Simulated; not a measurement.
Ag₂S under a change: S vacancy

The parent structure is a 12-atom supercell of Ag$_{2}$S in the anti-fluorite structure (space group Fm-3m, No. 225; a = 6.1913 Å) with its lattice constant relaxed and the cubic symmetry held. This is an idealised, ordered cell: at room temperature Ag₂S is monoclinic (acanthite).

Perturbation: one S atom is removed, atoms relaxed at fixed cell, starting from a slightly rattled geometry.

Computed with Kohn–Sham DFT with the r2SCAN functional, run with PAW and 500 eV plane waves, spin-orbit coupling left out. k-mesh 4×4×4 (Γ-centred); smearing 0.05 eV (Fermi–Dirac).

The pressure goes from zero to -2.9 GPa and the largest displacement of a host atom from its site in the perfect cell comes out as about 1.5 Å. The rattled start also lifts the cubic symmetry to which the parent was held, so both the movement and the pressure can include a distortion of the host itself and needn't be the vacancy's effect alone.

Cost of the whole job for the changed cell (relaxation, final SCF and bands): around 40 core-minutes (rough).

The supercell is small and neutral, with no finite-size correction: defects see their images.
